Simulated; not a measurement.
# MgS: band gap against strain

MgS (rock salt, Fm-3m, 16.868 Å³/atom and stress up to 0.01 GPa in the relaxed cell) under an equal strain ε in the (001) plane with the normal axis free, as in a coherent film. LDA in a plane-wave DFT program (PAW, default set), 420 eV, 11×11×11 Γ-centred mesh, Fermi-Dirac smearing 0.05 eV; ions are relaxed, or left where forces stay under 0.02 eV/Å, within the symmetry of each cell. Gaps are the smallest over the k-mesh and a band path, without spin-orbit coupling; in all rows the valence edge lies at Γ and the conduction edge at about 1.2 Å⁻¹ from Γ.

Here s stands for strain and Eg for gap.

```csv
strain (%),gap (eV)
-3.00,?
-1.50,2.59
-1.00,2.61
-0.50,2.63
0.00,2.65
```

Problem. Fit Eg against s with a straight line, and predict the withheld value at s = -3.00.

Solution. Means: s -0.75000, Eg 2.620. About the means, the sum of products is 0.050000 and the sum of squares of s is 1.2500; the slope is their ratio. Least squares gives Eg = 2.650 + 0.0400·s. Residuals (row less fit): 0.000, 0.000, 0.000, 0.000; standard error 0.000 (degrees of freedom: 2). Over these rows the gap moves by about 4 eV per unit strain, as closely as gaps rounded to 0.01 eV can tell. At the withheld row, Eg = 2.650 + 0.0400 × (-3.0) = 2.530 eV. The calculation gives 2.54 eV, 0.010 eV above the prediction (9.1 % of the range of Eg in the table with the withheld value filled in). The row lies outside the fitted rows, so this is an extrapolation. The scatter of the fitted rows lies at the last printed digit.

Rows are the converged runs of the series near zero and its far end; series whose fitted rows scatter by over a few per cent of the range, as at a crossing or softening among them, aren't shown in this form, nor equations of state whose B0' disagrees with the runs' pressures. Most that stay on the fit to the last digits aren't either.
